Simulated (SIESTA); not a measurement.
Worked example: self-consistent single point of CrCuO₂ (P1, 4 atoms in the cell) in SIESTA.

Computed with GGA PBE, numerical atomic orbitals TZP, PseudoDojo PBE standard norm-conserving potentials (rewritten from UPF to PSML) run with SIESTA.

The change in words: atoms moved at random. Reference geometry:
```
CrCuO2
1.0
    1.50363     0.86812     5.66971
   -1.50363     0.86812     5.66971
    0.00000    -1.73624     5.66971
Cu Cr O
1 1 2
Cartesian
  0.00000   0.00000   0.00000
  0.00000   0.00000   8.50456
  0.00000   0.00000   1.81317
  0.00000   0.00000  15.19595
```
Moments meant for the start (each program seeds them in its own way; μB, in the order of the atoms Cu Cr O O): 0.0 3.0 0.0 0.0.

Reference input (self-consistent single point, DFT, GGA PBE, numerical atomic orbitals TZP, PseudoDojo PBE standard norm-conserving potentials (rewritten from UPF to PSML)): XC.functional = GGA; XC.authors = PBE; potentials = PseudoDojo PBE standard; PAO.BasisSize = TZP; PAO.EnergyShift = 0.01 Ry; MeshCutoff = 300 Ry; kgrid.MonkhorstPack = 7 7 7; OccupationFunction = MP; OccupationMPOrder = 0; ElectronicTemperature = 200 meV; Spin = polarized; DM.InitSpin = [1 +0.00, 2 +3.00, 3 +0.00, 4 +0.00]. This run's input differs from it in these lines:

```diff
@@ -19,6 +19,6 @@
 %block AtomicCoordinatesAndAtomicSpecies
-     0.000000000    0.000000000    0.000000000  1
-     0.500000000    0.500000000    0.500000000  2
-     0.106600000    0.106600000    0.106600000  3
-     0.893400000    0.893400000    0.893400000  3
+    -0.004918000   -0.001108000    0.000685000  1
+     0.508036000    0.507123000    0.485689000  2
+     0.108661000    0.097130000    0.120637000  3
+     0.888220000    0.896855000    0.892989000  3
 %endblock AtomicCoordinatesAndAtomicSpecies
```

The program printed (abridged):

```
        iscf     Eharris(eV)        E_KS(eV)     FreeEng(eV)     dDmax    Ef(eV) dHmax(eV)
   scf:    1    -8110.417859    -8359.336618    -8359.392854  1.258250  2.401612 78.258625
     spin moment: {S} , |S| = {        0.0        0.0    2.01503 }     2.01503
   scf:    2    -8272.813116    -8414.238621    -8414.268862  0.565561  0.991426 50.621748
     spin moment: {S} , |S| = {        0.0        0.0    1.00258 }     1.00258
   scf:    3    -8492.603728    -8472.952545    -8472.978373  0.246701 -0.329260 13.601591
     spin moment: {S} , |S| = {        0.0        0.0    2.85497 }     2.85497
   [... lines left out ...]
     spin moment: {S} , |S| = {        0.0        0.0    3.00000 }     3.00000
   scf:   21    -8480.440294    -8480.440294    -8480.440296  0.000025 -2.550494  0.000147
     spin moment: {S} , |S| = {        0.0        0.0    3.00000 }     3.00000
   scf:   22    -8480.440294    -8480.440294    -8480.440296  0.000011 -2.550517  0.000102
     spin moment: {S} , |S| = {        0.0        0.0    3.00000 }     3.00000
   scf:   23    -8480.440294    -8480.440294    -8480.440296  0.000006 -2.550526  0.000069
     spin moment: {S} , |S| = {        0.0        0.0    3.00000 }     3.00000
SCF Convergence by DM+H criterion
max |DM_out - DM_in|         :     0.0000058219
max |H_out - H_in|      (eV) :     0.0000685736
SCF cycle converged after 23 iterations

Using DM_out to compute the final energy and forces

siesta: E_KS(eV) =            -8480.4403

siesta: E_KS - E_eggbox =     -8480.4403

siesta: Atomic forces (eV/Ang):
     1    0.028672   -0.046647    1.221184
     2    0.056863   -0.786454    0.042025
     3   -0.217971    0.564849   -0.199998
     4    0.129291    0.270135   -1.047201
   Tot   -0.003145    0.001884    0.016010
   Max    1.221184
   Res    0.556079    sqrt( Sum f_i^2 / 3N )
   Max    1.221184    constrained

Stress tensor Voigt[x,y,z,yz,xz,xy] (kbar):       14.37       22.58      -46.22        9.74      -11.57        5.21
(Free)E + p*V (eV/cell)    -8480.3547
   [... lines left out ...]
siesta: FreeEng =     -8480.440296
siesta: Cell volume =         44.405199 Ang**3
siesta:           3.08905243        196.78197305  kBar
   [... lines left out ...]
             -0.185   0.344   0.371   0.337   0.003   0.006   0.004   0.006

              0.003

mulliken: Qtot =       21.000

Mulliken Atomic Populations:
Atom #   charge [q] valence [e]      Sz [e]  Species
     1     0.211807   18.788193    0.008926  Cu
     2     0.659811   13.340189    3.043055  Cr
     3    -0.423475    6.423475   -0.026466  O
     4    -0.448144    6.448144   -0.025515  O
 Total     0.000000                3.000000
```

The run converged in 23 iterations. Against the reference run the free energy rises by 3.9 meV/atom, the pressure goes from -0.36 to 0.31 GPa, the largest force goes from 1.099 to 1.222 eV/Å, the gap on the mesh hardly changes (1.053 to 1.050 eV) and the size of the net moment stays at 0.75 μB/atom.

The starting cell was generated: these elements placed on a structure prototype, without a prior relaxation; it need not be a known phase or ordering of this composition. Its lattice was rescaled by a random factor within 2.5 % of one. For this run, on top of that: atoms moved at random. With one magnetic atom in the cell only a parallel order is possible. Values carry the incompleteness of an atom-centred basis. Forces in this geometry exceed 1 eV/Å.

Cost on one core of a shared machine: roughly 4 min.
